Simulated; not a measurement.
Defect: Ba vacancy in BaS (Fm-3m), charge state -2. These are PBE, PAW (plane waves to 420 eV) values and carry that method's errors.

Cell of 64 host sites held at the relaxed PBE lattice; the Γ point alone; Fermi-Dirac width 0.01 eV, spin-restricted; finite-size errors left in. No zero-point or tunnelling terms. Spin-orbit coupling is left out. The charge state is imposed; whether it is stable for some Fermi level was not computed. Forms of the defect that were not tried may lie lower.

Barriers: single points on a 2×2×2 k-point mesh shifted by half a step at the bands' geometries (they differ from the bands' own by up to 0.20 eV, and are uncertain by about as much).

Relaxed starting cell (atoms counted from 1):

```
CELL_PARAMETERS angstrom
     12.85796     0.00000     0.00000
      0.00000    12.85796     0.00000
      0.00000     0.00000    12.85796
ATOMIC_POSITIONS crystal
  Ba 0.00003 0.99981 0.50028
  Ba 0.99997 0.49988 0.00029
  Ba 0.99990 0.49989 0.50030
  Ba 0.49993 0.00000 0.00038
  Ba 0.49996 0.99987 0.50030
  Ba 0.49996 0.49993 0.00023
  Ba 0.49990 0.49987 0.50026
  S  0.26432 0.99991 0.00029
  S  0.25278 0.99988 0.50024
  S  0.25283 0.49994 0.00024
  S  0.25109 0.49986 0.50024
  S  0.73549 0.99991 0.00028
  S  0.74703 0.99985 0.50028
  S  0.74708 0.49994 0.00024
  S  0.74871 0.49985 0.50027
  Ba 0.99996 0.24371 0.24410
  Ba 0.99995 0.24362 0.75642
  Ba 0.99999 0.75615 0.24402
  Ba 0.99997 0.75612 0.75658
  Ba 0.50000 0.24818 0.24851
  Ba 0.49989 0.24808 0.75212
  Ba 0.50002 0.75172 0.24848
  Ba 0.49997 0.75164 0.75206
  S  0.25046 0.25040 0.25066
  S  0.25035 0.25032 0.74980
  S  0.25042 0.74948 0.25070
  S  0.25040 0.74944 0.74979
  S  0.74956 0.25039 0.25077
  S  0.74940 0.25025 0.74986
  S  0.74956 0.74951 0.25070
  S  0.74952 0.74937 0.74978
  Ba 0.24375 0.99992 0.24410
  Ba 0.24374 0.99989 0.75655
  Ba 0.24819 0.49994 0.24845
  Ba 0.24819 0.49990 0.75204
  Ba 0.75624 0.99992 0.24409
  Ba 0.75616 0.99989 0.75647
  Ba 0.75174 0.49996 0.24843
  Ba 0.75176 0.49981 0.75204
  S  0.99996 0.99994 0.26469
  S  0.99989 0.99986 0.73586
  S  0.99997 0.49984 0.25319
  S  0.99997 0.49988 0.74743
  S  0.49993 0.99998 0.25316
  S  0.49985 0.99987 0.74740
  S  0.49999 0.50000 0.25142
  S  0.49996 0.49990 0.74903
  Ba 0.24362 0.24368 0.00031
  Ba 0.24816 0.24812 0.50024
  Ba 0.24380 0.75615 0.00027
  Ba 0.24820 0.75165 0.50027
  Ba 0.75623 0.24361 0.00031
  Ba 0.75167 0.24811 0.50034
  Ba 0.75620 0.75616 0.00021
  Ba 0.75175 0.75163 0.50025
  S  0.99991 0.26431 0.00028
  S  0.99989 0.25276 0.50039
  S  0.99999 0.73547 0.00031
  S  0.99995 0.74701 0.50025
  S  0.49991 0.25286 0.00026
  S  0.49985 0.25108 0.50024
  S  0.49999 0.74710 0.00025
  S  0.49992 0.74870 0.50023
```
Cell charge -2.

End state 1 differs by these moves (Å; atoms that move under 0.08 Å are left out):

```json
[
 {"atom": "1", "element": "Ba", "Δx": "0.00", "Δy": "0.09", "Δz": "-0.08"},
 {"atom": "2", "element": "Ba", "Δx": "0.00", "Δy": "-0.08", "Δz": "0.08"},
 {"atom": "3", "element": "Ba", "Δx": "0.00", "Δy": "-0.07", "Δz": "-0.08"},
 {"atom": "8", "element": "S", "Δx": "-0.18", "Δy": "0.00", "Δz": "0.00"},
 {"atom": "12", "element": "S", "Δx": "0.18", "Δy": "0.00", "Δz": "0.00"},
 {"atom": "16", "element": "Ba", "Δx": "0.00", "Δy": "-3.05", "Δz": "-3.05"},
 {"atom": "17", "element": "Ba", "Δx": "0.00", "Δy": "0.09", "Δz": "-0.07"},
 {"atom": "18", "element": "Ba", "Δx": "0.00", "Δy": "-0.08", "Δz": "0.08"},
 {"atom": "19", "element": "Ba", "Δx": "0.00", "Δy": "-0.08", "Δz": "-0.08"},
 {"atom": "24", "element": "S", "Δx": "0.18", "Δy": "0.00", "Δz": "0.00"},
 {"atom": "28", "element": "S", "Δx": "-0.18", "Δy": "0.00", "Δz": "0.00"},
 {"atom": "32", "element": "Ba", "Δx": "0.00", "Δy": "0.08", "Δz": "0.08"},
 {"atom": "33", "element": "Ba", "Δx": "0.06", "Δy": "0.03", "Δz": "-0.07"},
 {"atom": "34", "element": "Ba", "Δx": "-0.06", "Δy": "-0.08", "Δz": "0.03"},
 {"atom": "36", "element": "Ba", "Δx": "0.00", "Δy": "0.09", "Δz": "0.08"},
 {"atom": "37", "element": "Ba", "Δx": "-0.06", "Δy": "0.03", "Δz": "-0.08"},
 {"atom": "38", "element": "Ba", "Δx": "0.06", "Δy": "-0.08", "Δz": "0.03"},
 {"atom": "40", "element": "S", "Δx": "0.00", "Δy": "-0.18", "Δz": "-0.18"},
 {"atom": "41", "element": "S", "Δx": "0.00", "Δy": "-0.03", "Δz": "0.19"},
 {"atom": "42", "element": "S", "Δx": "0.00", "Δy": "0.19", "Δz": "-0.03"},
 {"atom": "48", "element": "Ba", "Δx": "0.00", "Δy": "0.08", "Δz": "0.08"},
 {"atom": "49", "element": "Ba", "Δx": "-0.06", "Δy": "0.03", "Δz": "-0.07"},
 {"atom": "50", "element": "Ba", "Δx": "0.06", "Δy": "-0.08", "Δz": "0.03"},
 {"atom": "52", "element": "Ba", "Δx": "0.00", "Δy": "0.09", "Δz": "0.08"},
 {"atom": "53", "element": "Ba", "Δx": "0.06", "Δy": "0.03", "Δz": "-0.08"},
 {"atom": "54", "element": "Ba", "Δx": "-0.06", "Δy": "-0.08", "Δz": "0.03"},
 {"atom": "56", "element": "S", "Δx": "0.00", "Δy": "-0.18", "Δz": "-0.18"},
 {"atom": "57", "element": "S", "Δx": "0.00", "Δy": "-0.03", "Δz": "0.19"},
 {"atom": "58", "element": "S", "Δx": "0.00", "Δy": "0.19", "Δz": "-0.03"}
]
```

Task: What forward and backward barriers to end state 1 does PBE, PAW give?

Result: forward 1.72 eV, backward 1.72 eV; at the saddle point atom 16 has neighbours 2 S at 2.85 Å. The saddle point's order was not checked, and it lies on a symmetry element of the cell, where a band can be held.
